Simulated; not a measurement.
# Response to strain in TiC

Base system: TiC in the rock salt structure (space group Fm-3m, No. 225; a = 4.2934 Å; relaxed with 0.1 eV smearing). Axes: x, y, z lie along the cube axes.

Strains are applied to the cell and any free atomic positions relax.

Method: DFT with PBEsol, PAW potentials and a 420 eV plane-wave cutoff, no spin-orbit coupling.

Candidates:
(a) uniaxial strain ε_zz = +1.50 %
(b) uniaxial strain ε_zz = +1.00 %
(c) uniaxial strain ε_zz = −2.00 %

Notes on the quantities. energy relative to the base: free energy F.

**Question.** Order them by energy relative to the base, lowest first.

**Answer.** (b) uniaxial strain ε_zz = +1.00 % (+1.6 meV/atom), (a) uniaxial strain ε_zz = +1.50 % (+3.6 meV/atom), (c) uniaxial strain ε_zz = −2.00 % (+7.4 meV/atom)

Whether these cells are dynamically stable was not tested. All final runs are without spin polarisation.
